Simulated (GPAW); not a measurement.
Input and output of a self-consistent single point for AlCr2C (P6_3/mmc, 8 atoms in the cell) (GPAW).

Method: LDA (Perdew-Wang 92), GPAW PAW datasets LDA (gpaw-data 1.0.1) (plane waves; GPAW 25.7.0).

```
AlCr2C
1.0
    2.82510     0.00000     0.00000
   -1.41255     2.44661     0.00000
    0.00000     0.00000    12.60137
Al Cr C
2 4 2
Direct
  0.66667   0.33333   0.25000
  0.33333   0.66667   0.75000
  0.33333   0.66667   0.41494
  0.66667   0.33333   0.58506
  0.66667   0.33333   0.91494
  0.33333   0.66667   0.08506
  0.00000   0.00000   0.50000
  0.00000   0.00000   0.00000
```

Reference input (self-consistent single point, DFT PBE, plane waves, GPAW PAW datasets PBE (gpaw-data 1.0.1)): mode = pw; ecut = 950 eV; xc = PBE; kpts = 9 9 2; mesh shift (steps) = 0 0 0; occupations.name = fermi-dirac; occupations.width = 0.136 eV; nbands = -16; convergence.density = 1e-05 e/electron; convergence.energy = 1e-05 eV/electron; symmetry.symmorphic = false; symmetry.tolerance = 0.0005. This run's input differs from it in these lines:

```diff
@@ -19,3 +19,3 @@
 calc = GPAW(mode={'name': 'pw', 'ecut': 950},
-            xc='PBE',
+            xc='LDA',
             kpts={'size': (9, 9, 2), 'gamma': True},
```

Its files differ too (potentials: GPAW PAW datasets LDA (gpaw-data 1.0.1)).

The program printed (abridged):

```
     iter     time        total  log10-change:
                         energy   eigst   dens
iter:   1 --:--:--   -88.847084
iter:   2 --:--:--   -83.396734   -0.04  -0.72
iter:   3 --:--:--   -73.355640   +0.35  -0.79
iter:   4 --:--:--   -73.867694   -0.96  -1.21
iter:   5 --:--:--   -73.694950   -1.60  -1.14
   [... 6 lines left out ...]
iter:  12 --:--:--   -72.693968   -2.98  -2.67
iter:  13 --:--:--   -72.698290   -3.02  -2.65
iter:  14 --:--:--   -72.695183   -3.23  -2.43
iter:  15 --:--:--   -72.694990   -3.34  -2.69
iter:  16 --:--:--   -72.695211c  -3.56  -2.78
iter:  17 --:--:--   -72.695138c  -3.77  -2.79
iter:  18 --:--:--   -72.694756   -3.57  -2.88
iter:  19 --:--:--   -72.694817   -3.89  -3.13
iter:  20 --:--:--   -72.694973c  -4.01  -3.17
iter:  21 --:--:--   -72.695032c  -4.11  -3.31
iter:  22 --:--:--   -72.695097c  -4.35  -3.41
iter:  23 --:--:--   -72.695126c  -4.50  -3.54
iter:  24 --:--:--   -72.695139c  -4.64  -3.82
   [... 22 lines left out ...]
iter:  47 --:--:--   -72.695185c  -7.04  -4.45
iter:  48 --:--:--   -72.695184c  -7.22  -4.47
iter:  49 --:--:--   -72.695180c  -7.15  -4.48
iter:  50 --:--:--   -72.695178c  -7.21  -4.84
iter:  51 --:--:--   -72.695178c  -7.49c -4.88
iter:  52 --:--:--   -72.695178c  -7.58c -5.33c
Converged after 52 iterations.

Dipole moment: (-0.000000, -0.000000, 0.000000) |e|*Ang

Energy contributions relative to reference atoms: (reference = -129301.181137)

Kinetic:        -17.551681
Potential:       +0.471821
External:        +0.000000
XC:             -56.149877
Entropy (-ST):   -0.421440
Local:           +0.745278
SIC:             +0.000000
--------------------------
Free energy:    -72.905898
Extrapolated:   -72.695178

Showing only first 2 kpts
 Kpt  Band  Eigenvalues  Occupancy
  0    17      8.92191    1.99923
  0    18      9.79335    1.61996
  0    19      9.79343    1.61977
  0    20      9.82449    1.54445

  1    17      8.91412    1.99927
  1    18      9.80847    1.58453
  1    19      9.80848    1.58453
  1    20      9.80856    1.58432

Fermi level: 9.99053

No gap
   [... lines left out ...]
  2 Cr   -0.00000   -0.00000    0.34001
  3 Cr   -0.00000    0.00000   -0.34001
  4 Cr   -0.00000    0.00000    0.34001
  5 Cr   -0.00000   -0.00000   -0.34001
  6 C     0.00000    0.00000    0.00000
  7 C     0.00000    0.00000    0.00000

Stress tensor:
     0.042340     0.000000     0.000000
     0.000000     0.042340     0.000000
     0.000000     0.000000     0.041879
Stress (GPa, Voigt): [6.7837 6.7837 6.7097 0.     0.     0.    ]
```

The run converged in 52 iterations. GPAW prints stress with tension positive. Against the reference run the forces on Cr reverse direction: on the first Cr atom the z component goes from -0.297 (PBE) to +0.340 eV/Å (LDA). The stress changes sign too: at this fixed cell PBE pushes to expand and LDA to contract.

The starting cell comes from a database of computed structures (which also holds hypothetical and non-ambient phases and stackings), without a prior relaxation at this level. Spin polarisation is off.

Cost on one core of a shared machine: roughly 3 min.
